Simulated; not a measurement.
**CsSnI3: response to strain**

The parent structure is CsSnI₃ in the cubic perovskite structure (space group Pm-3m, No. 221).

```yaml
crystal:
  lattice:
    - [6.27131, 0.00000, 0.00000]
    - [0.00000, 6.27131, 0.00000]
    - [0.00000, 0.00000, 6.27131]
  atoms:
    - { symbol: Cs, position: [0.00000, 0.00000, 0.00000] }
    - { symbol: Sn, position: [0.50000, 0.50000, 0.50000] }
    - { symbol: I, position: [0.50000, 0.00000, 0.50000] }
    - { symbol: I, position: [0.00000, 0.50000, 0.50000] }
    - { symbol: I, position: [0.50000, 0.50000, 0.00000] }
```

Cartesian axes are those of the cell as printed.

Strains are applied to the cell and any free atomic positions relax; under biaxial strain the out-of-plane vector relaxes too.

The values are results of an electronic-structure code, PBE, PAW, cutoff 420 eV, scalar-relativistic without spin-orbit coupling, not measurements.

Notes on the quantities. pressure: mean of the normal stresses, compression positive.

| variant | hole mass | pressure | volume per atom |
|---|---|---|---|
| base | 0.048 mₑ (at R) | 1.1 kbar | 49.33 Å³ |
| biaxial strain +0.60 %, plane normal [001], relaxed out of plane | 0.054 mₑ (at R) | -0.9 kbar | 49.98 Å³ |
| biaxial strain +1.20 %, plane normal [001], relaxed out of plane | 0.059 mₑ (at R) | -2.4 kbar | 50.49 Å³ |
| biaxial strain +1.80 %, plane normal [001], relaxed out of plane | 0.061 mₑ out of plane, 0.064 mₑ in plane (at R) | -3.7 kbar | 51.01 Å³ |
| biaxial strain +2.40 %, plane normal [001], relaxed out of plane | [?] | [?] | [?] |
| biaxial strain +3.00 %, plane normal [001], relaxed out of plane | 0.065 mₑ out of plane, 0.076 mₑ in plane (at R) | -6.1 kbar | 52.06 Å³ |

Task: What belongs in the blanks?

Result: 
- biaxial strain +2.40 %, plane normal [001], relaxed out of plane, hole mass: 0.063 mₑ out of plane, 0.070 mₑ in plane (at R)
- biaxial strain +2.40 %, plane normal [001], relaxed out of plane, pressure: -4.9 kbar
- biaxial strain +2.40 %, plane normal [001], relaxed out of plane, volume per atom: 51.53 Å³

Spin-orbit coupling, missing from the scalar runs, can matter with I. The levels and masses belong to the bands next to the band gap. Effective masses come from finite differences of ±0.01 Å⁻¹. No phonon test of stability was made. Many cubic perovskites are stable only at high temperature; tilts and polar distortions were not tested.
